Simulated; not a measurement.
An input (PBE, no spin-orbit coupling, earlier PAW set):

Input:
```yaml
crystal:
  lattice:
    - [-2.6440726316, 2.6440726316, 2.5747979287]
    - [2.6440726316, -2.6440726316, 2.5747979287]
    - [2.6440726316, 2.6440726316, -2.5747979287]
  atoms:
    - { symbol: K, position: [0, 0, 0] }
basis: { ecutwfc: 420, ecutrho_ratio: 4, xc_grid: 2, fft_grid_basis: typed }
kpoints: { mp_grid: { grid: [18, 18, 18] } }
hamiltonian:
  xc: pbe
  dispersion: none
  pseudopotentials: { paw: { folder: ./paw }, kind: paw }
scf: { occupations: { method: fermi_dirac, width: 0.1 }, convergence: { dr2_threshold: 0.0000000001 } }
relax: { f_tol: 0.005, max_steps: 50 }
output: { forces: true, stress: true }
checkpoint: { write: state.ck, write_every: 1000 }
```

Q: Which symmetry and how many k-points will the program report, and about how many plane waves at Γ?

A: Space group I4/mmm (ITA 139) with 16 operations, k-points 480 of 5832, and 1433 plane waves at Γ.

The cells carry an imposed strain or load. No phonon test of stability was made. The cell was made from K in the bcc (W type) structure (space group Im-3m, No. 229) by this change: uniaxial strain ε_zz = −2.62 %.
